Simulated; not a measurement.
Consider a (10-10) superlattice of 1 layers of AlN and 5 of GaN (both in the wurtzite type), in-plane lattice that of GaN; the cell holds Al2N12Ga10.

The numbers are results of PBE (plane waves to 420 eV, PAW), not measurements. Scalar-relativistic, without spin–orbit coupling; PBE gaps are too small against experiment. Its k-point mesh 7×5×2, Fermi–Dirac width 0.01 eV.

**Question.** Predict its period and gap.

**Answer.** 
- period: 16.59 Å
- in-plane lattice vector: 3.218 Å
- strain of bulk AlN held on this lattice, in plane and along the normal: +2.81 and +4.50 %, then -1.88 %
- PBE gap of the superlattice over the mesh and listed points off it: 1.92 eV
